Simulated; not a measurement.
# GaSe under a change: biaxial strain −2.15 %, plane normal [001], relaxed out of plane

Consider GaSe in the beta-GaS type structure (space group P6_3/mmc, No. 194; a = 3.7694 Å, c = 15.9642 Å; layered, stacked along the Cartesian z axis). Axes: x lies along a and z along c of the hexagonal cell.

It is then changed as follows: compressive biaxial strain of 2.15 % in the plane normal to [001], as in epitaxy on a mismatched substrate; the out-of-plane cell vector and the atoms relax.

The values are results of plane-wave PAW DFT at the PBE-D3(BJ) level (unnamed code 420 eV), spin-orbit coupling left out, earlier PAW set, not measurements. Γ-centred 10×10×2 mesh, Fermi–Dirac width 0.05 eV.

* **Volume per atom**: 23.76 Å³ (base 24.55 Å³)
* **Shortest interatomic distance**: 2.440 Å (base 2.444 Å)
* **Pressure (mean of the normal stresses, compression positive)**: 1.75 GPa (base 0.00 GPa)
* **Band gap**: 1.22 eV (base 0.87 eV)
* **Gap character**: indirect, Γ → M (base direct at Γ)
* **Smallest direct gap**: 1.38 eV (base 0.87 eV)
* **Width of the top valence band**: 2.18 eV (base 2.25 eV)
* **Electron mass (principal values)**: 0.23, 0.45, 0.50 mₑ (at M) (base 0.095, 0.12, 0.12 mₑ (at Γ))
* **Hole mass (principal values)**: 0.10, 2.3, 2.3 mₑ (at Γ) (base 0.082, 1.5, 1.5 mₑ (at Γ))
* **Valence-band top at Γ (three highest levels, from the VBM)**: 0.00, -0.85, -0.85 eV (base 0.00, -1.20, -1.20 eV)
* **Valley order (the lowest conduction-band minima on the path, energy above the VBM, named in the base's zone)**: M (0, 1/2, 0) 1.22 eV; Γ 1.38 eV; K (-1/3, -1/3, 0) 1.44 eV (base Γ 0.87 eV; M (1/2, 0, 0) 1.02 eV; K (1/3, 1/3, 0) 1.43 eV)
* **Out-of-plane strain**: +1.07 %
* **Ratio −ε⊥/ε∥**: 0.50
* **Mean in-plane stress (compression positive)**: +2.6 GPa

Cost of the whole job for the changed cell (relaxation, final SCF and bands): about 2.6 core-minutes (a rough figure).

Effective masses come from finite differences of ±0.01 Å⁻¹. Gaps are Kohn–Sham eigenvalue differences; semilocal functionals usually give less than the measured gap. Stability against distortions was not tested.
